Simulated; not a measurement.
WTe2 on PtS2 (PtS2 octahedral (1T); WTe2 trigonal-prismatic (1H), a metastable form; facing Te atop S, which symmetry holds and which is mostly a maximum against sliding; layers strained to one cell), space group P3m1.

The geometry comes from a PBE+D3(BJ) relaxation.

```xyz
6
Lattice="3.5413 0.0000 0.0000 -1.7707 3.0669 0.0000 0.0000 0.0000 27.1800" Properties=species:S:1:pos:R:3 pbc="T T T"
S      1.7707     1.0223     8.6735
Pt     0.0000     0.0000     9.9158
S      0.0000     2.0446    11.1545
Te     0.0000     2.0446    14.8741
W      0.0000     0.0000    16.6856
Te     0.0000     2.0446    18.4965
```

Method: HSE06 (plane waves to 420 eV, PAW). Spin–orbit coupling is left out; with elements this heavy it can move edges by tenths of an eV. Its k-point mesh 9×9×1, Fermi–Dirac width 0.01 eV. HSE06 ran on meshes of its own (9×9×1); its edges and gaps are taken over the mesh and over extra points off it, mostly where PBE has its edges. A dipole correction is on.

List the levels next to the gap at (0.333, 0.333, 0.000) of this cell's own (folded) zone, from the top of the valence band (the table ends after a fixed count of bands, which can cut a degenerate set).


```json
[
 {"band": "v4", "E − E_v (eV)": "-3.007"},
 {"band": "v3", "E − E_v (eV)": "-2.984"},
 {"band": "v2", "E − E_v (eV)": "-2.162"},
 {"band": "v1", "E − E_v (eV)": "0.000"},
 {"band": "c1", "E − E_v (eV)": "1.104"},
 {"band": "c2", "E − E_v (eV)": "1.137"},
 {"band": "c3", "E − E_v (eV)": "1.504"},
 {"band": "c4", "E − E_v (eV)": "2.578"}
]
```
